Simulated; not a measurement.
**CoPtO2 (R-3m, No. 166, 4 atoms in the cell; start mp-19210): cohesive energy by level of theory**

No measured value is used here.

| level (code) | value (eV/atom) | cell (Å³/atom) |
|---|---|---|
| LDA | 6.49 | 9.82 |
| PBE | 5.04 | 10.52 |
| PBEsol | 5.67 | 10.09 |
| PBE-D3(BJ) | 5.35 | 10.30 |
| r²SCAN | 5.10 | 10.23 |
| r²SCAN+rVV10 | 5.32 | 10.13 |

Free atoms are spin-polarised, in the lowest state found; at levels without +SOC their spin–orbit coupling is left out.  Density-functional levels without +SOC have no spin–orbit coupling, which shifts binding energies of heavy elements. LDA, PBE, PBEsol, PBE-D3(BJ), r²SCAN, r²SCAN+rVV10: the run has no spin polarisation, so it can have missed a magnetic state. LDA, PBE, PBEsol, PBE-D3(BJ), r²SCAN, r²SCAN+rVV10: the relaxation could not lower the start's symmetry, so the cell can be a saddle point above a distorted one. PBE, PBEsol, PBE-D3(BJ): the free atom's electronic state is in doubt. PBE-D3(BJ): the run warned that an interatomic distance lies near a switch of the dispersion term, which can move the cell. Each level is taken at its own relaxed cell. Cutoffs differ between the levels. The program's density-functional and Hartree–Fock values are scalar-relativistic unless marked +SOC, with PAW data made under PBE.

A start named mp-… is a Materials Project structure, which need not be a measured phase.

The program is an electronic-structure code.
